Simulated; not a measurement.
Antifluorite K2Te

Method: PBEsol (plane waves, PAW).

Run with plane-wave cutoff 500 eV, 8×8×8 k mesh, Fermi–Dirac smearing 0.05 eV, scalar-relativistic PAW data made under PBE.

Cell: relaxed at this level.

```json
{
  "volume_per_atom": "44.11 Å³/atom",
  "equilibrium_lattice_constant_a": "8.089 Å",
  "band_gap": "2.17 eV (on the SCF k mesh)"
}
```

Note: the relaxation could not lower the start's symmetry, so the cell can be a saddle point above a distorted one.

Spin–orbit coupling is not included; with these elements it can move the gap by several tenths of an eV or more.

The computed numbers hold no vibrational or temperature effects.

It cost roughly 30 core-seconds of CPU time.
